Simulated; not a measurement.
A structure of (PbS)1/(PbSe)19 rock salt (001) superlattice on PbS off equilibrium:

```xyz
40
Lattice="4.2494 0.0000 0.0000 0.0000 4.2494 0.0000 0.0000 0.0000 63.4472" Properties=species:S:1:pos:R:3 pbc="T T T"
Pb     0.0000     0.0000     0.0000
S      2.1247     2.1247     0.0000
Pb     2.1247     2.1247     3.0920
Se     0.0000     0.0000     3.0920
Pb     0.0000     0.0000     6.2733
Se     2.1247     2.1247     6.2733
Pb     2.1247     2.1247     9.4546
Se     0.0000     0.0000     9.4546
Pb     0.0000     0.0000    12.6358
Se     2.1247     2.1247    12.6358
Pb     2.1247     2.1247    15.8171
Se     0.0000     0.0000    15.8171
Pb     0.0000     0.0000    18.9984
Se     2.1247     2.1247    18.9984
Pb     2.1247     2.1247    22.1797
Se     0.0000     0.0000    22.1797
Pb     0.0000     0.0000    25.3610
Se     2.1247     2.1247    25.3610
Pb     2.1247     2.1247    28.5423
Se     0.0000     0.0000    28.5423
Pb     0.0000     0.0000    31.7236
Se     2.1247     2.1247    31.7236
Pb     2.1247     2.1247    34.9049
Se     0.0000     0.0000    34.9049
Pb     0.0000     0.0000    38.0862
Se     2.1247     2.1247    38.0862
Pb     2.1247     2.1247    41.2675
Se     0.0000     0.0000    41.2675
Pb     0.0000     0.0000    44.4488
Se     2.1247     2.1247    44.4488
Pb     2.1247     2.1247    47.6301
Se     0.0000     0.0000    47.6301
Pb     0.0000     0.0000    50.8114
Se     2.1247     2.1247    50.8114
Pb     2.1247     2.1247    53.9927
Se     0.0000     0.0000    53.9927
Pb     0.0000     0.0000    57.1740
Se     2.1247     2.1247    57.1740
Pb     2.1247     2.1247    60.3553
Se     0.0000     0.0000    60.3553
```

All values below come from PBE (plane waves to 420 eV, PAW). Scalar-relativistic, without spin–orbit coupling. Its k-point mesh 7×7×1, Fermi–Dirac width 0.01 eV.

Task: What forces act on the atoms (eV/Å, in the order given), and what is the pressure?

Result: 
| atom | Fx | Fy | Fz |
|---|---|---|---|
| Pb1 | 0.000 | 0.000 | 0.000 |
| S2 | 0.000 | 0.000 | 0.000 |
| Pb3 | 0.000 | 0.000 | -0.091 |
| Se4 | 0.000 | 0.000 | 0.113 |
| Pb5 | 0.000 | 0.000 | 0.026 |
| Se6 | 0.000 | 0.000 | 0.011 |
| Pb7 | 0.000 | 0.000 | 0.001 |
| Se8 | 0.000 | 0.000 | -0.004 |
| Pb9 | 0.000 | 0.000 | 0.002 |
| Se10 | 0.000 | 0.000 | 0.000 |
| Pb11 | 0.000 | 0.000 | 0.000 |
| Se12 | 0.000 | 0.000 | 0.000 |
| Pb13 | 0.000 | 0.000 | 0.000 |
| Se14 | 0.000 | 0.000 | 0.000 |
| Pb15 | 0.000 | 0.000 | 0.000 |
| Se16 | 0.000 | 0.000 | 0.000 |
| Pb17 | 0.000 | 0.000 | 0.000 |
| Se18 | 0.000 | 0.000 | 0.000 |
| Pb19 | 0.000 | 0.000 | 0.000 |
| Se20 | 0.000 | 0.000 | 0.000 |
| Pb21 | 0.000 | 0.000 | 0.000 |
| Se22 | 0.000 | 0.000 | 0.000 |
| Pb23 | 0.000 | 0.000 | 0.000 |
| Se24 | 0.000 | 0.000 | 0.000 |
| Pb25 | 0.000 | 0.000 | 0.000 |
| Se26 | 0.000 | 0.000 | 0.000 |
| Pb27 | 0.000 | 0.000 | 0.000 |
| Se28 | 0.000 | 0.000 | 0.000 |
| Pb29 | 0.000 | 0.000 | 0.000 |
| Se30 | 0.000 | 0.000 | 0.000 |
| Pb31 | 0.000 | 0.000 | 0.000 |
| Se32 | 0.000 | 0.000 | 0.000 |
| Pb33 | 0.000 | 0.000 | -0.002 |
| Se34 | 0.000 | 0.000 | 0.000 |
| Pb35 | 0.000 | 0.000 | -0.001 |
| Se36 | 0.000 | 0.000 | 0.004 |
| Pb37 | 0.000 | 0.000 | -0.026 |
| Se38 | 0.000 | 0.000 | -0.011 |
| Pb39 | 0.000 | 0.000 | 0.091 |
| Se40 | 0.000 | 0.000 | -0.113 |

Pressure: 2.65 GPa.
